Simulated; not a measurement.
The parent structure is GaN in the zinc blende structure (space group F-43m, No. 216; a = 4.549 Å). Axes: x, y, z lie along the cube axes.

Levels (PAW): PBE (420 eV, scalar-relativistic without spin-orbit coupling); HSE06 (420 eV, without spin-orbit coupling).

Its gap is 1.54 eV with PBE and 2.75 eV with HSE06.

The change: a pure shear with ε_xz = ε_zx = -0.0302; the atoms relax in the strained cell.

With PBE the gap becomes 1.28 eV.

Q: If the HSE06 correction stayed the same, what would the HSE06 gap be, and what does the HSE06 run give?

A: A rigid correction of +1.21 eV gives 2.49 eV. The HSE06 run gives 2.49 eV, so the two effects roughly add.

Single points use the geometry relaxed with PBE. Stability against distortions was not tested. This is not the structure that GaN has at room temperature and ambient pressure.
